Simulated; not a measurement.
Start from Bi (space group R-3m, No. 166; a = 4.472 Å, c = 11.265 Å (hexagonal axes); relaxed with 0.1 eV smearing). Axes: x lies along a and z along c of the hexagonal cell.

The values are results of an electronic-structure code, PBEsol-D3(BJ), PAW, cutoff 420 eV, spin-orbit coupling left out, not measurements.

Base values:

- Volume per atom: 32.52 Å³

One thing is altered: tensile biaxial strain of 3.97 % in the plane normal to [001], as in epitaxy on a mismatched substrate; the out-of-plane cell vector and the atoms relax.

Problem. What does the calculation give for the energy relative to the base, in-plane stress and volume per atom after the change?

Solution. The energy (electronic free energy at 0.1 eV smearing) goes up by 15 meV/atom; the mean in-plane stress (compression positive) is -0.8 GPa; the volume per atom drops by 0.36 Å³, from 32.52 Å³ to 32.16 Å³. The strained cell is no longer the A7 structure: each atom's three short (3.07 Å) and three long (3.33 Å) bonds become six practically equal ones of 3.19 Å, so these values include a change of structure, not just elastic strain.

Whether these cells are dynamically stable was not tested.
